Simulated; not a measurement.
Al (fcc), Σ3 (110) twist. One Li atom replaces one Al atom in a bicrystal of 31 atoms (one solute to 35 Å² of one boundary, a high coverage); atoms relaxed, cell held. Energies count from the site farthest from both boundaries, which lies only 4.2 Å away; negative means that the solute is drawn to the site. The cell is neutral. k-points: Γ-centred 5×7×2 mesh; occupations: Fermi-Dirac, 0.10 eV; spin polarisation not allowed. No spin-orbit coupling.

Sites tried, by distance from the nearest boundary plane (Å): 0.09, 0.09, 0.14, 1.34.

Does Li segregate by PBE, and with what energy at each site?

0.09 Å: 0.31 eV; 0.09 Å: 0.31 eV; 0.14 Å: 0.29 eV; 1.34 Å: 0.30 eV. No site tried binds it by more than 0.05 eV.
